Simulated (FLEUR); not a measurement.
Input and output of a self-consistent single point for BaSnO₃ (Pm-3m, 5 atoms in the cell) (FLEUR).

Computed with PBE, all-electron FLAPW (FLEUR), scalar-relativistic valence in FLEUR.

The change in words: lattice scaled by 0.98. Reference geometry:
```xyz
5
Lattice="4.1422 0.0000 0.0000 0.0000 4.1422 0.0000 0.0000 0.0000 4.1422" Properties=species:S:1:pos:R:3 pbc="T T T"
Ba     2.0711     2.0711     2.0711
Sn     0.0000     0.0000     0.0000
O      0.0000     2.0711     0.0000
O      2.0711     0.0000     0.0000
O      0.0000     0.0000     2.0711
```

Reference input (self-consistent single point, DFT, PBE, all-electron FLAPW (FLEUR), scalar-relativistic valence): Kmax = 4.5 1/bohr; GmaxXC = 18 1/bohr; xcFunctional = pbe; jspins = 1; l_soc = F; mode = hist; fermiSmearingEnergy = 0.00183747 Htr; mesh (inpgen div1-3) = 4 4 4; inpgen gamma flag = true; Gmax = 18 1/bohr; numbands = 0; maxIterBroyd = 99. This run's input differs from it in these lines:

```diff
@@ -3,5 +3,5 @@
 &input film=f /
-7.8276745760 0.0000000000 0.0000000000
-0.0000000000 7.8276745760 0.0000000000
-0.0000000000 0.0000000000 7.8276745760
+7.6711202152 0.0000000000 0.0000000000
+0.0000000000 7.6711202152 0.0000000000
+0.0000000000 0.0000000000 7.6711202152
 1.0
@@ -46,5 +46,5 @@
          <bravaisMatrix>
-            <row-1>    7.8276745759999997     0.0000000000000000     0.0000000000000000</row-1>
-            <row-2>    0.0000000000000000     7.8276745759999997     0.0000000000000000</row-2>
-            <row-3>    0.0000000000000000     0.0000000000000000     7.8276745759999997</row-3>
+            <row-1>    7.6711202152000002     0.0000000000000000     0.0000000000000000</row-1>
+            <row-2>    0.0000000000000000     7.6711202152000002     0.0000000000000000</row-2>
+            <row-3>    0.0000000000000000     0.0000000000000000     7.6711202152000002</row-3>
          </bravaisMatrix>
```

Output, abridged:

```
 Iteration:     1   Distance:      22.30944341 me/bohr^3
 Iteration:     2   Distance:      19.21872544 me/bohr^3
 Iteration:     3   Distance:       8.04117995 me/bohr^3
 Iteration:     4   Distance:       6.03483015 me/bohr^3
 Iteration:     5   Distance:       1.25281523 me/bohr^3
   [... 7 lines left out ...]
 Iteration:    13   Distance:       0.00036665 me/bohr^3
 Iteration:    14   Distance:       0.00034756 me/bohr^3
 Iteration:    15   Distance:       0.00010362 me/bohr^3
 Iteration:    16   Distance:       0.00000886 me/bohr^3
 Run finished successfully
 Stop message:
   Structural relaxation: Done

[file out, last iteration]
             iter=     17
[...]
          total density-effective poten   -2.4242549884E+04
          total charge density-energy d   -3.8973375217E+02
 Updated energy parameters for spin:           1
[...]
 fermi energy and band-weighting factors:
    0.805974

[...]
FERMIE:
          first approx. to ef    (T=0)  :   0.384494 htr   (energy of the highest occ. eigenvalue)
          number of occ. states  (T=0)  :        210
          first approx. to seigv (T=0)  :  -0.302174 htr
          sum of weights of occ. states :  21.000000
          sum of semicore charge        :   0.000000 e
FERHIS:  Fermi-Energy by histogram:
          bandgap                     :   0.055608 htr
   [... lines left out ...]
          charge neutrality (T=0)     :   0.000000    (zero if the highest occ. eigenvalue is "entirely" occupied)
 Direct bandgap for spin            1 :    7.4119910638103137E-002  Htr
 ---->    free energy=                    -14544.4140599857 htr
   [... lines left out ...]
 TOTAL FORCE FOR ATOM TYPE=  1  X=  3.836   Y=  3.836   Z=  3.836
                       FX_TOT= 0.000000 FY_TOT= 0.000000 FZ_TOT= 0.000000
 TOTAL FORCE FOR ATOM TYPE=  2  X=  0.000   Y=  0.000   Z=  0.000
                       FX_TOT= 0.000000 FY_TOT= 0.000000 FZ_TOT= 0.000000
 TOTAL FORCE FOR ATOM TYPE=  3  X=  0.000   Y=  3.836   Z=  0.000
                       FX_TOT= 0.000000 FY_TOT= 0.000000 FZ_TOT= 0.000000
 Structural relaxation: Done
```

The run converged in 16 iterations. FLEUR gives forces in its relaxation mode, with a further iteration, so its stop message speaks of a relaxation. Against the reference run the free energy goes up by 47.3 meV/atom and the gap on the mesh goes from 0.751 to 1.513 eV.

The starting cell comes from a database of computed structures (which also holds hypothetical and non-ambient phases and stackings), without a prior relaxation at this level. Its lattice was rescaled by a random factor within 2.5 % of one. For this run, on top of that: lattice scaled by 0.98. Values depend on the basis (sphere radii, cutoffs, local orbitals), which need not be converged.

Cost on one core of a shared machine: roughly 80 s.
